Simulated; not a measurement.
Chalcopyrite LiInTe₂ was calculated with PBE-D3(BJ) (plane waves, PAW).

Numerical settings: plane-wave cutoff 520 eV, 8×8×8 k mesh, Fermi–Dirac smearing 0.01 eV, scalar-relativistic PAW data made under PBE.

A third-order Birch–Murnaghan fit to the energies gives V0 = 31.981 Å³/atom, B0 = 27.9 GPa, B′ = 4.6.

| V (Å³/atom) | P (GPa) |
|---|---|
| 30.702 | 1.251 |
| 31.342 | … |
| 31.982 | 0.000 |
| 32.621 | … |
| 33.261 | … |

Task: Estimate the withheld pressures from this fit; the answers are the runs' own values.

Result: 
- 31.342, P (GPa): 0.591
- 32.621, P (GPa): -0.533
- 33.261, P (GPa): -1.000

The formula P = (3/2) B0 (x^(7/3) − x^(5/3)) [1 + (3/4)(B′ − 4)(x^(2/3) − 1)] with x = V0/V meets the computed pressures within 0.01 GPa when these rounded values are put in.

Shape and atoms are relaxed at each volume.

Measured, for comparison: equilibrium volume per atom 31.88 Å³/atom (temperature not stated, no zero-point or thermal correction, from a published cell, temperature and pressure not stated; as tabulated in Ma and Brik (2014), arXiv:1410.7489). Computed less measured: equilibrium volume per atom +0.3 %.

Spin–orbit coupling is not included.

Static lattice: no zero-point or thermal effects.

Cost on a shared machine: around 40 core-minutes (rough).

The program is a quantum-chemistry and plane-wave code.
